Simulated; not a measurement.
Consider MgSe in the rock salt structure (space group Fm-3m, No. 225).

```xyz
2
Lattice="0.0000 2.7362 2.7362 2.7362 0.0000 2.7362 2.7362 2.7362 0.0000" Properties=species:S:1:pos:R:3 pbc="T T T"
Mg     0.0000     0.0000     0.0000
Se     2.7362     2.7362     2.7362
```

Cartesian axes are those of the cell as printed.

Calculations: Kohn–Sham DFT with the r2SCAN functional, run with PAW and 500 eV plane waves, no spin-orbit coupling.

Before the change:

```
Item                     Value
-------------------  ---------
Pressure             -0.01 GPa
Band gap               2.48 eV
Smallest direct gap    3.44 eV
```

One thing is altered: a pure shear with ε_xy = ε_yx = 0.0114, atoms relaxed at fixed cell.

Question: How does this affect the pressure?

Answer: The pressure (mean of the normal stresses, compression positive) hardly moves (-0.01 GPa against 0.00 GPa).

Question: Predict the new band gap.

Answer: The band gap falls by 0.13 eV (2.48 eV → 2.35 eV).

Question: What does the calculation give for the smallest direct gap after the change?

Answer: The smallest direct gap drops by 0.12 eV (3.44 eV → 3.32 eV).

The cells carry an imposed strain or load. Whether these cells are dynamically stable was not tested.
